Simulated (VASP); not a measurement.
**AgCl: stress against strain**

AgCl (rock salt, Fm-3m, 21.917 Å³/atom and stress up to 0.22 GPa in the relaxed cell, cube axes along x, y and z) under a strain ε along a cube axis (axis z), the other axes held. PBE in VASP (plane waves, PAW), 480 eV, 10×10×10 Γ-centred mesh, Gaussian smearing 0.05 eV; ions are relaxed, or left where forces stay under 0.02 eV/Å, within the symmetry of each cell. Stress is positive for a compressed cell.

Here s stands for strain and y for stress zz.

| strain (%) | stress zz (GPa) |
|---|---|
| -1.50 | 1.13 |
| -1.00 | 0.80 |
| -0.50 | 0.50 |
| 0.00 | 0.22 |
| 0.50 | -0.05 |
| 1.00 | -0.29 |
| 1.50 | -0.52 |
| 3.00 | ? |

Fit y of the 7 rows that show it with a straight line. Means: s 0, y 0.256. About the means, the sum of products is -3.8400 and the sum of squares of s is 7.0000; the slope is their ratio. Least squares gives y = 0.256 - 0.5486·s. Residuals (row less fit): 0.051, -0.005, -0.030, -0.036, -0.032, 0.003, 0.047; standard error 0.040 (degrees of freedom: 5). The slope gives the elastic constant C11 = 55 ± 2 GPa (± standard error of the fit, which holds the terms cut off).

Problem. Predict the withheld y at s = 3.00 from the fit, and compare with the calculation.

Solution. y = 0.256 - 0.5486 × 3.0 = -1.390 GPa. The calculation gives -1.10 GPa, 0.290 GPa above the prediction (13.0 % of the range of y in the table). The row lies outside the fitted rows, so this is an extrapolation. From the scatter of the fitted rows alone, a prediction at this place has a standard error of 0.063 GPa, so the miss is 4.6 times that.

A polynomial of degree 2 through the 12 other runs of the series gives -1.07 there, so most of the miss is curvature that the fit leaves out. Rows are the converged runs of the series near zero and its far end, less any whose ions stayed unrelaxed beside relaxed ones; series whose fitted rows scatter by over a few per cent of the range, as at a crossing or softening among them, aren't shown in this form. Most that stay on the fit to the last digits aren't either.
